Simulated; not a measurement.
Consider a (11-20) superlattice of 4 layers of GaAs and 2 of AlAs (both in the wurtzite type), in-plane lattice that of GaAs; the cell holds Ga8As12Al4 (GaAs and AlAs held in this type, which need not be the stable form).

Method: PBE (plane waves to 420 eV, PAW). No spin–orbit coupling; PBE gaps are too small against experiment. Its k-point mesh 5×5×3, Fermi–Dirac width 0.01 eV.

Problem. Predict its period and gap.

Solution. 
| Quantity | Result |
|---|---|
| period | 12.14 Å |
| in-plane lattice vector | 7.013 Å |
| strain of bulk AlAs held on this lattice, in plane and along the normal | +0.19 and +0.47 %, then -0.17 % |
| PBE gap of the superlattice over the mesh and listed points off it | 0.67 eV |
